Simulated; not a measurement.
# Effect of biaxial strain −1.25 %, plane normal [111], relaxed out of plane on Ca

Base system: Ca in the fcc (Cu type) structure (space group Fm-3m, No. 225; a = 5.5265 Å; relaxed with 0.1 eV smearing). Axes: x, y, z lie along the cube axes.

One thing is altered: compressive biaxial strain of 1.25 % in the plane normal to [111], as in epitaxy on a mismatched substrate; the out-of-plane cell vector and the atoms relax.

Computed with plane-wave PAW DFT at the PBE level (unnamed code 420 eV), spin-orbit coupling left out. Settings: 21×21×21 k-points, 0.1 eV Fermi–Dirac smearing.

```tsv
quantity	base	changed	shift
volume per atom	42.20 Å³	41.34 Å³	-0.86 Å³
shortest interatomic distance	3.908 Å	3.859 Å	-0.049 Å
energy relative to the base (free energy F)	0 meV/atom	+1.9 meV/atom	+1.9 meV/atom
pressure (mean of the normal stresses, compression positive)	0.0 GPa	0.4 GPa	+0.4 GPa
band gap	zero	zero	–
out-of-plane strain	–	+0.45 %	–
ratio −ε⊥/ε∥	–	0.36	–
mean in-plane stress (compression positive)	–	+0.6 GPa	–
```

Whether these cells are dynamically stable was not tested.
